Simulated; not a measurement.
zinc blende AlN, (110) cell, strained to SiC -2.0% (AlN held in this type, which need not be the stable form; held in plane at the lattice of SiC strained by -2 %): strain -2.52 and -2.52 % in plane, +1.37 % along the normal after relaxing.

```
CELL_PARAMETERS angstrom
      3.03511     0.00000     0.00000
      0.00000     4.29219     0.00000
      0.00000     0.00000     3.15607
ATOMIC_POSITIONS crystal
  Al 0.00000 0.99694 0.00000
  N  0.50000 0.25306 0.00000
  Al 0.50000 0.49694 0.50000
  N  0.00000 0.75306 0.50000
```

Levels used, each named beside its values: PBE (plane waves to 420 eV, PAW); r2SCAN (plane waves to 500 eV, PAW); HSE06 (plane waves to 420 eV, PAW). Geometries and values that name no level are of the first. No spin–orbit coupling; PBE gaps are too small against experiment. Its k-point mesh 10×7×10, Fermi–Dirac width 0.01 eV. HSE06 ran on meshes of its own (7×5×6); its edges and gaps are taken over the mesh and over extra points off it, mostly where PBE has its edges.

All levels ran on one geometry.

| level | mesh | gap (eV) | valence edge over the mean potential (eV) | conduction edge (eV) |
|---|---|---|---|---|
| PBE | 10×7×10 | 3.08 | 3.85 | 6.94 |
| r2SCAN | 10×7×10 | 3.70 | 3.59 | 7.29 |
| HSE06 | 7×5×6 | 4.32 | 2.90 | 7.22 |
